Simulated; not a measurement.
## Response to strain and stress in SnS2

Take SnS₂ in the CdI2 type structure (space group P-3m1, No. 164; layered, stacked along the Cartesian z axis) as the base.

```yaml
crystal:
  lattice:
    - [3.66945, 0.00000, 0.00000]
    - [-1.83473, 3.17784, 0.00000]
    - [0.00000, 0.00000, 5.80763]
  atoms:
    - { symbol: Sn, position: [0.00000, 0.00000, 0.00000] }
    - { symbol: S, position: [0.33333, 0.66667, 0.25455] }
    - { symbol: S, position: [0.66667, 0.33333, 0.74545] }
```

Cartesian axes are those of the cell as printed.

Strains are applied to the cell and any free atomic positions relax; under biaxial strain the out-of-plane vector relaxes too; under stress the whole cell relaxes.

Level of theory: PBE-D3(BJ)/PAW, spin-orbit coupling left out, earlier PAW set.

Candidates:
(a) uniaxial stress, 0.5 GPa compression along x
(b) biaxial strain +1.78 %, plane normal [001], relaxed out of plane
(c) biaxial strain −2.63 %, plane normal [001], relaxed out of plane

Before the change:

| Property | Result |
|---|---|
| Band gap | 1.27 eV |

Task: Order them by band gap, highest first.

Result: (c) biaxial strain −2.63 %, plane normal [001], relaxed out of plane (1.38 eV), (a) uniaxial stress, 0.5 GPa compression along x (1.28 eV), (b) biaxial strain +1.78 %, plane normal [001], relaxed out of plane (1.05 eV)

Stability under load was not tested beyond the relaxation.
